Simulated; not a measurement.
## (BN)4/(BeO)4 wurtzite (10-10) superlattice on BeO (BN held in this type, which need not be the stable form)

A (10-10) superlattice of 4 layers of BN and 4 of BeO (both in the wurtzite type), in-plane lattice that of BeO; the cell holds B8N8Be8O8 (BN held in this type, which need not be the stable form). Offsets are the edge of BeO less that of BN.

Calculation: PBE (plane waves to 420 eV, PAW). Scalar-relativistic, without spin–orbit coupling; PBE gaps are too small against experiment. Its k-point mesh 9×6×2, Fermi–Dirac width 0.01 eV.

```
Item                                                                                            Result
---------------------------------------------------------------------  -------------------------------
period                                                                                         18.18 Å
in-plane lattice vector                                                                        2.712 Å
strain of bulk BN held on this lattice, in plane and along the normal  +6.16 and +4.26 %, then -1.03 %
PBE gap of the superlattice over the mesh and listed points off it                             5.67 eV
valence offset, BeO less BN (PBE)                                                             -2.61 eV
conduction offset, BeO less BN (PBE)                                                          -0.38 eV
alignment (PBE)                                                                    type II (staggered)
```

```
CELL_PARAMETERS angstrom
      2.71182     0.00000     0.00000
      0.00000     4.40451     0.00000
      0.00000     0.00000    18.18164
ATOMIC_POSITIONS crystal
  B  0.00000 0.00144 0.99918
  N  0.00000 0.35960 0.00070
  B  0.50000 0.48533 0.03846
  N  0.50000 0.86570 0.03605
  B  0.50000 0.99054 0.11791
  N  0.50000 0.36600 0.11990
  B  0.00000 0.48931 0.15924
  N  0.00000 0.86590 0.15735
  B  0.00000 0.98931 0.23824
  N  0.00000 0.36590 0.24013
  B  0.50000 0.49054 0.27957
  N  0.50000 0.86600 0.27758
  B  0.50000 0.98533 0.35903
  N  0.50000 0.36570 0.36144
  B  0.00000 0.50144 0.39831
  N  0.00000 0.85960 0.39679
  Be 0.00000 0.99873 0.48287
  O  0.00000 0.38863 0.48078
  Be 0.50000 0.51297 0.52569
  O  0.50000 0.88725 0.52827
  Be 0.50000 0.00977 0.61310
  O  0.50000 0.38806 0.61140
  Be 0.00000 0.51067 0.65513
  O  0.00000 0.88811 0.65655
  Be 0.00000 0.01067 0.74235
  O  0.00000 0.38811 0.74094
  Be 0.50000 0.50977 0.78439
  O  0.50000 0.88806 0.78609
  Be 0.50000 0.01297 0.87180
  O  0.50000 0.38725 0.86921
  Be 0.00000 0.49873 0.91462
  O  0.00000 0.88863 0.91670
```
